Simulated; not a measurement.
A structure of InS on InS (facing atoms over hollows or bridges; InS a predicted or substrate-bound sheet, here free) off equilibrium:

```xyz
8
Lattice="3.8734 0.0000 0.0000 -1.9367 3.3545 0.0000 0.0000 0.0000 31.5000" Properties=species:S:1:pos:R:3 pbc="T T T"
S      1.9367     1.1182     9.0000
In     0.0000     2.2363    10.1900
In     0.0000     2.2363    13.0100
S      1.9367     1.1182    14.2000
S      0.0000     0.0000    17.3000
In     1.9367     1.1182    18.4900
In     1.9367     1.1182    21.3100
S      0.0000     0.0000    22.5000
```

These are PBE+D3(BJ) (plane waves to 420 eV, PAW) values and carry that method's errors. No spin–orbit coupling. Its k-point mesh 9×9×1, Fermi–Dirac width 0.01 eV. A dipole correction is on.

Task: What forces act on the atoms (eV/Å, in the order given)?

Result: 
```
atom     Fx     Fy      Fz
----  -----  -----  ------
S1    0.000  0.000  -0.029
In2   0.000  0.000   0.139
In3   0.000  0.000  -0.082
S4    0.000  0.000   0.036
S5    0.000  0.000  -0.039
In6   0.000  0.000   0.085
In7   0.000  0.000  -0.138
S8    0.000  0.000   0.028
```
